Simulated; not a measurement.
Start of a relaxation of (BeTe)1/(MgS)7 zinc blende (110) superlattice on Si (MgS held in this type, which need not be the stable form):

```
CELL_PARAMETERS angstrom
      3.86904     0.00000     0.00000
      0.00000     5.46735     0.00000
      0.00000     0.00000    16.55837
ATOMIC_POSITIONS crystal
  Be 0.00000 0.00000 0.00000
  Te 0.50000 0.25000 0.00000
  Mg 0.50000 0.50000 0.12446
  S  0.00000 0.75000 0.12446
  Mg 0.00000 0.00000 0.24964
  S  0.50000 0.25000 0.24964
  Mg 0.50000 0.50000 0.37482
  S  0.00000 0.75000 0.37482
  Mg 0.00000 0.00000 0.50000
  S  0.50000 0.25000 0.50000
  Mg 0.50000 0.50000 0.62518
  S  0.00000 0.75000 0.62518
  Mg 0.00000 0.00000 0.75036
  S  0.50000 0.25000 0.75036
  Mg 0.50000 0.50000 0.87554
  S  0.00000 0.75000 0.87554
```

All values below come from PBE (plane waves to 420 eV, PAW). Spin–orbit coupling is left out. Its k-point mesh 6×5×2, Fermi–Dirac width 0.01 eV.

Held fixed: cell quantities a, b, angles; free forces relaxed under 0.02 eV/Å.

**Question.** What does it relax into, and how much energy is released?

**Answer.** The energy falls by 1.141 eV, and the end has space group Pmm2, which the start had and the run cannot lower.

```
CELL_PARAMETERS angstrom
      3.86904     0.00000     0.00000
      0.00000     5.46735     0.00000
      0.00000     0.00000    16.62454
ATOMIC_POSITIONS crystal
  Be 0.00000 0.93938 0.00000
  Te 0.50000 0.19737 0.00000
  Mg 0.50000 0.50272 0.12882
  S  0.00000 0.76442 0.11587
  Mg 0.00000 0.99835 0.24428
  S  0.50000 0.26367 0.25169
  Mg 0.50000 0.50169 0.37560
  S  0.00000 0.76887 0.37252
  Mg 0.00000 0.99831 0.50000
  S  0.50000 0.26552 0.50000
  Mg 0.50000 0.50169 0.62440
  S  0.00000 0.76887 0.62748
  Mg 0.00000 0.99835 0.75572
  S  0.50000 0.26367 0.74831
  Mg 0.50000 0.50272 0.87118
  S  0.00000 0.76442 0.88413
```
